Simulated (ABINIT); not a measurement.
Worked example: self-consistent single point of BaSnO3 (Pm-3m, 5 atoms in the cell) in ABINIT.

Method: PBEsol, norm-conserving pseudopotentials (PseudoDojo nc-sr-04 PBEsol standard) (plane waves; ABINIT).

```
CELL_PARAMETERS angstrom
      4.14223     0.00000     0.00000
      0.00000     4.14223     0.00000
      0.00000     0.00000     4.14223
ATOMIC_POSITIONS crystal
  Ba 0.50000 0.50000 0.50000
  Sn 0.00000 0.00000 0.00000
  O  0.00000 0.50000 0.00000
  O  0.50000 0.00000 0.00000
  O  0.00000 0.00000 0.50000
```

Reference input (self-consistent single point, DFT, PBE, plane waves, norm-conserving pseudopotentials (PseudoDojo nc-sr-05 PBE standard)): pseudos = [Ba.upf, Sn.upf, O.upf]; ecut = 42 Ha; occopt = 3; tsmear = 0.00183747 Ha; ngkpt = 4 4 4; nshiftk = 1; shiftk = 0 0 0; potentials = PseudoDojo nc-sr-05 PBE standard; nband = 28; kptopt = 1; nstep = 50; tolvrs = 1e-12. This run's input differs from it in these lines:

```diff
@@ -1,2 +1,2 @@
-# BaSnO3, PseudoDojo nc-sr-05 PBE standard
+# BaSnO3, PseudoDojo nc-sr-04 PBEsol standard
 pp_dirpath "./"
```

Its files differ too (potentials: PseudoDojo nc-sr-05 PBE standard → PseudoDojo nc-sr-04 PBEsol standard).

Log, with long lists cut:

```
--- !BeginCycle
solver: {iscf: 7, nstep: 50, nline: 4, wfoptalg: 0, }
tolerances: {tolvrs: 1.00E-12, }
...

     iter   Etot(hartree)      deltaE(h)  residm     vres2
 ETOT  1  -155.62649173597    -1.556E+02 2.656E-01 8.293E+02
 ETOT  2  -156.04387859665    -4.174E-01 1.546E-02 7.981E+02
 ETOT  3  -156.28096598043    -2.371E-01 4.157E-02 4.740E+01
 ETOT  4  -156.29241095280    -1.144E-02 3.585E-03 2.052E+00
 ETOT  5  -156.29295940818    -5.485E-04 1.740E-03 3.714E-02
   [... 9 lines left out ...]
 ETOT 15  -156.29298030323     1.450E-12 5.241E-04 3.134E-09
 ETOT 16  -156.29298030323    -9.095E-13 3.882E-04 2.860E-10
 ETOT 17  -156.29298030322     3.126E-12 3.761E-04 7.234E-11
 ETOT 18  -156.29298030322     7.788E-12 2.233E-04 1.264E-13
 At SCF step   18       vres2   =  1.26E-13 < tolvrs=  1.00E-12 =>converged.

 Cartesian components of stress tensor (hartree/bohr^3)
  sigma(1 1)=  8.28290750E-05  sigma(3 2)=  0.00000000E+00
  sigma(2 2)=  8.28290750E-05  sigma(3 1)=  0.00000000E+00
  sigma(3 3)=  8.28290750E-05  sigma(2 1)=  0.00000000E+00

 ----iterations are completed or convergence reached----

 reduced coordinates (array xred) for    5 atoms
       0.500000000000      0.500000000000      0.500000000000
       0.000000000000      0.000000000000      0.000000000000
       0.000000000000      0.500000000000      0.000000000000
       0.500000000000      0.000000000000      0.000000000000
       0.000000000000      0.000000000000      0.500000000000
 cartesian forces (eV/Angstrom) at end:
    1     -0.00000000000000    -0.00000000000000    -0.00000000000000
   [... lines left out ...]
 Fermi (or HOMO) energy (hartree) =   0.18131   Average Vxc (hartree)=  -0.42282
   [... lines left out ...]
total_energy        : -1.56292980303216E+02
total_energy_eV     : -4.25294828165422E+03
band_energy         : -9.39175898394480E+00
...

-Cartesian components of stress tensor (GPa)         [Pressure= -2.4369E+00 GPa]
- sigma(1 1)=  2.43691511E+00  sigma(3 2)=  0.00000000E+00
- sigma(2 2)=  2.43691511E+00  sigma(3 1)=  0.00000000E+00
- sigma(3 3)=  2.43691511E+00  sigma(2 1)=  0.00000000E+00

 Calculation completed.
```

The run converged in 18 iterations. Against the reference run the pressure goes from 3.16 to -2.44 GPa and the gap on the mesh goes from 0.755 to 0.658 eV.

The starting cell comes from a database of computed structures (which also holds hypothetical and non-ambient phases and stackings), without a prior relaxation at this level. Its lattice was rescaled by a random factor within 2.5 % of one.

Cost on one core of a shared machine: roughly 2 min.
